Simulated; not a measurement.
A set of cells, compared by their band gap.

Cell A: HfO2 (P2₁/c), 12 atoms in the cell, k-point mesh 8×8×8 on the run's own vectors.
```yaml
crystal:
  lattice:
    - [5.11447, 0.00000, 0.00445]
    - [0.00000, 5.18099, 0.00000]
    - [-0.87511, 0.00000, 5.22313]
  atoms:
    - { symbol: Hf, position: [0.27620, 0.45823, 0.70821] }
    - { symbol: Hf, position: [0.72380, 0.54177, 0.29179] }
    - { symbol: Hf, position: [0.72380, 0.95823, 0.79179] }
    - { symbol: Hf, position: [0.27620, 0.04177, 0.20821] }
    - { symbol: O, position: [0.44796, 0.74237, 0.97849] }
    - { symbol: O, position: [0.55204, 0.25763, 0.02151] }
    - { symbol: O, position: [0.55204, 0.24237, 0.52151] }
    - { symbol: O, position: [0.44796, 0.75763, 0.47849] }
    - { symbol: O, position: [0.06999, 0.33356, 0.34420] }
    - { symbol: O, position: [0.93001, 0.66644, 0.65580] }
    - { symbol: O, position: [0.93001, 0.83356, 0.15580] }
    - { symbol: O, position: [0.06999, 0.16644, 0.84420] }
```

Cell B: HfO2 (Pbca), 24 atoms in the cell; this is a cell whose start was taken from, or built on, an entry of a structure database, and that this text hasn't matched to a measured one, k-point mesh 7×7×4 on the run's own vectors.
```
HfO2
1.0
   -5.06344     0.00000     0.00000
    0.00000     0.00000    -5.22969
    0.00000   -10.01199     0.00000
Hf O
8 16
Direct
  0.24540   0.53513   0.88449
  0.75460   0.46487   0.11551
  0.25460   0.03513   0.11551
  0.74540   0.96487   0.88449
  0.74540   0.46487   0.61551
  0.25460   0.53513   0.38449
  0.75460   0.96487   0.38449
  0.24540   0.03513   0.61551
  0.00241   0.73851   0.52286
  0.99759   0.26149   0.47714
  0.49759   0.23851   0.47714
  0.50241   0.76149   0.52286
  0.50241   0.26149   0.97714
  0.49759   0.73851   0.02286
  0.99759   0.76149   0.02286
  0.00241   0.23851   0.97714
  0.37321   0.37398   0.71026
  0.62679   0.62602   0.28974
  0.12679   0.87398   0.28974
  0.87321   0.12602   0.71026
  0.87321   0.62602   0.78974
  0.12679   0.37398   0.21026
  0.62679   0.12602   0.21026
  0.37321   0.87398   0.78974
```

Cell C: HfO2 (Pca2₁), 12 atoms in the cell, k-point mesh 8×8×8 on the run's own vectors.
```yaml
crystal:
  lattice:
    - [0.00000, 5.03053, 0.00000]
    - [0.00000, 0.00000, 5.05944]
    - [5.24670, 0.00000, 0.00000]
  atoms:
    - { symbol: Hf, position: [0.26703, 0.24108, 0.03250] }
    - { symbol: Hf, position: [0.73297, 0.74108, 0.96750] }
    - { symbol: Hf, position: [0.26703, 0.74108, 0.46750] }
    - { symbol: Hf, position: [0.73297, 0.24108, 0.53250] }
    - { symbol: O, position: [0.07001, 0.38076, 0.36705] }
    - { symbol: O, position: [0.92999, 0.88076, 0.63295] }
    - { symbol: O, position: [0.07001, 0.88076, 0.13295] }
    - { symbol: O, position: [0.92999, 0.38076, 0.86705] }
    - { symbol: O, position: [0.46112, 0.49116, 0.73217] }
    - { symbol: O, position: [0.53888, 0.99116, 0.26783] }
    - { symbol: O, position: [0.46112, 0.99116, 0.76783] }
    - { symbol: O, position: [0.53888, 0.49116, 0.23217] }
```

Cell D: HfO2 (P4₂/nmc), 6 atoms in the cell, k-point mesh 10×10×8 on the run's own vectors.
```yaml
crystal:
  lattice:
    - [3.57683, 0.00000, 0.00000]
    - [0.00000, 3.57683, 0.00000]
    - [0.00000, 0.00000, 5.20273]
  atoms:
    - { symbol: Hf, position: [0.50000, 0.50000, 0.50000] }
    - { symbol: Hf, position: [0.00000, 0.00000, 0.00000] }
    - { symbol: O, position: [0.00000, 0.50000, 0.69615] }
    - { symbol: O, position: [0.00000, 0.50000, 0.19615] }
    - { symbol: O, position: [0.50000, 0.00000, 0.80385] }
    - { symbol: O, position: [0.50000, 0.00000, 0.30385] }
```

All numbers come from an electronic-structure code, plane waves with PAW, the program's default PAW set, cutoff 500 eV. The structures are at rest with r2SCAN. Neutral cells; Fermi-Dirac smearing of at most 0.05 eV in the solids, energies taken to zero width. Larger cells are relaxed on a coarser mesh till forces fall under 0.03 eV/Å, which some starts already meet. No structure search was made; lower ones may exist. Spin-orbit coupling is left out. A dispersion term ran beside these levels; it doesn't touch the electrons. Gaps are highest filled to lowest empty Kohn-Sham level on the run's k-point mesh, states of defects and surfaces included; edges off the mesh make the true gap smaller, and under 0.08 eV counts as none; a gap is called direct where the least direct separation is within 0.02 eV of it.

Question: Predict the band gap (eV) of each cell with r2SCAN.

Answer: 
| system | r2SCAN |
|---|---|
| A | 4.59 (indirect) |
| B | 4.86 |
| C | 4.94 (indirect) |
| D | 5.27 (indirect) |

With r2SCAN the value is lowest for A and highest for D.
